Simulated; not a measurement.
The reference is IrO2 in the rutile structure (space group P4_2/mnm, No. 136; a = 4.5293 Å, c = 3.1799 Å).

(Cell as relaxed with PBE.)

Levels (PAW, earlier PAW set): PBE (420 eV, no spin-orbit coupling); r2SCAN (500 eV, without spin-orbit coupling).

Each level relaxes its own structure.

| base | PBE | r2SCAN |
|---|---|---|
| volume per atom | 10.87 Å³ | 10.61 Å³ |
| lattice parameter a | 8.559 bohr | 8.480 bohr |
| band gap | zero | zero |

It is then changed as follows: every lattice vector is stretched by 1.02 %, atoms relaxed at fixed cell.

```csv
quantity,PBE,r2SCAN
energy relative to the base (free energy F),+8.4 meV/atom,+9.1 meV/atom
"pressure (mean of the normal stresses, compression positive)",-7.8 GPa,-8.6 GPa
band gap,zero,zero
```

PBE's energy relative to the base lies 0.7 meV/atom below r2SCAN's; PBE's pressure lies 0.87 GPa above r2SCAN's; the two agree on the band gap. Neither level is exact; r2SCAN is the comparison here, not a measurement.

The cells carry an imposed strain or load. No phonon test of stability was made. No Hubbard U is applied, and correlation can decide whether such a compound is a metal. The final runs are not spin-polarised.
